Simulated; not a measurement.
## A computed series for Ca: pressure series

The reference is Ca in the fcc (Cu type) structure (space group Fm-3m, No. 225; a = 5.455 Å).

Cell and atoms are relaxed at each pressure.

Method: PBEsol, no spin-orbit coupling.

```
P (GPa)  V (Å³/atom)
-------  -----------
-1.99         46.647
-1.00         43.148
0.30          39.929
0.70          39.114
1.51          37.647
3.00          35.405
5.00          33.046
7.50          30.811
```

Task: Fit a third-order Birch–Murnaghan equation of state.

Result: Least squares on P(V) = (3B₀/2)[(V₀/V)^(7/3) − (V₀/V)^(5/3)]·[1 + (3/4)(B₀′ − 4)((V₀/V)^(2/3) − 1)] gives V₀ = 40.57 Å³/atom, B₀ = 18 GPa and B₀′ = 3.2.

Load acts through the strain it causes; cell and atoms are relaxed under it. Whether these cells are dynamically stable was not tested. Competing high-pressure phases were not computed.
